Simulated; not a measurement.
The reference is HfO2 in the fluorite structure (space group Fm-3m, No. 225; a = 5.0976 Å). Axes: x, y, z lie along the cube axes.

Level of theory: PBE (plane waves to 420 eV, PAW, no spin-orbit coupling).

Strains are applied to the cell and any free atomic positions relax; under biaxial strain the out-of-plane vector relaxes too; under stress the whole cell relaxes.

One change was made to it. Results:

| quantity | base | after |
|---|---|---|
| band gap | 3.75 eV | 3.44 eV |
| electron mass | 1.2 mₑ along k, 0.74 mₑ across (at X) | 1.4 mₑ along k, 0.80 mₑ across (at X) |

Q: What was done to the base?
A) uniaxial strain ε_zz = +3.12 %
B) biaxial strain +0.34 %, plane normal [001], relaxed out of plane
C) isotropic strain +4.12 %
D) uniaxial stress, 2 GPa tension along x

A: C, isotropic strain +4.12 %. For comparison, the electron mass in the other runs: uniaxial stress, 2 GPa tension along x gives 1.2 mₑ along k, 0.74 mₑ across (at X); uniaxial strain ε_zz = +3.12 % gives 0.42 mₑ along z, 1.2 mₑ across (at Γ); biaxial strain +0.34 %, plane normal [001], relaxed out of plane gives 1.2 mₑ along k, 0.75 mₑ across (at X).

With Hf present, leaving out spin-orbit coupling can change the band edges. Masses are band curvatures over ±0.01 Å⁻¹ around the edge. Along k means along the line from Γ to the band edge. Stability under load was not tested beyond the relaxation. This is not the structure that HfO2 has at room temperature and ambient pressure.

The program is a code for electronic structure.
